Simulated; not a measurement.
Band offset of AlAs/GaAs (001) on AlAs by the potential line-up, from a (001) superlattice of 6 double layers of AlAs and 6 of GaAs (both in the zinc blende type), in-plane lattice that of AlAs strained by -3 %; the cell holds Al6As12Ga6. Offsets are the edge of GaAs less that of AlAs.

Levels used, each named beside its values: PBE (plane waves to 420 eV, PAW); HSE06 (plane waves to 420 eV, PAW). Geometries and values that name no level are of the first. Scalar-relativistic, without spin–orbit coupling; PBE gaps are too small against experiment. Its k-point mesh 8×8×1, Fermi–Dirac width 0.01 eV. HSE06 ran on meshes of its own (5×5×4); its edges and gaps are taken over the mesh and over extra points off it, mostly where PBE has its edges.

```
quantity (eV)                                         AlAs   GaAs
---------------------------------------------------  -----  -----
valence edge over the bulk's mean potential (HSE06)  0.909  1.599
conduction edge over the same (HSE06)                2.791  2.788
```

In the superlattice the mean electrostatic potential energy in GaAs lies -0.151 eV against that in AlAs (PBE).

Work out the offsets and the type of alignment.

Valence: 1.599 − (0.909) + (-0.151) = +0.54 eV. Conduction: 2.788 − (2.791) + (-0.151) = -0.15 eV. The junction is type I (straddling).
